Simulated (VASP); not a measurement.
## BP: energy against strain

BP (zinc blende, F-43m, 11.746 Å³/atom at rest, cube axes along x, y and z) under an equal strain ε along x and y, with z held. PBE in VASP (plane waves, PAW), 600 eV, 12×12×12 Γ-centred mesh, Gaussian smearing 0.05 eV; ions are relaxed within the symmetry of each cell.

Here s stands for strain and y for E less E0.

```
strain (%)  E less E0 (meV/atom)
----------  --------------------
-1.50                       7.15
-1.00                       3.17
-0.50                       0.80
0.00                        0.00
0.50                        0.71
1.00                        2.89
1.50                        6.50
3.00                           ?
```

Q: Using a parabola, estimate the missing y at s = 3.00 from the other rows, showing the fit.

A: Least squares gives y = -0.003 - 0.1857·s + 3.0343·s². Residuals (row less fit): 0.047, -0.047, -0.048, 0.003, 0.047, 0.044, -0.046; standard error 0.057 (degrees of freedom: 4). Twice the quadratic coefficient over the volume, 2 × 3.0343 meV × 10⁴ × 0.1602 / 11.746 Å³, is the elastic constants 2(C11 + C12) = 828 ± 7 GPa. At the withheld row, y = -0.003 - 0.1857 × 3.0 + 3.0343 × 3.0² = 26.749 meV/atom. The calculation gives 25.41 meV/atom, 1.339 meV/atom below the prediction (5.3 % of the range of y in the table). The row lies outside the fitted rows, so this is an extrapolation. From the scatter of the fitted rows alone, a prediction at this place has a standard error of 0.219 meV/atom, so the miss is 6.1 times that.

One order more, fitted to all 13 runs of the series, follows each within 0.01, so the miss is the next term of a smooth law. Rows are the converged runs of the series near zero and its far end; series whose fitted rows scatter by over a few per cent of the range, as at a crossing or softening among them, aren't shown in this form. Most that stay on the fit to the last digits aren't either.
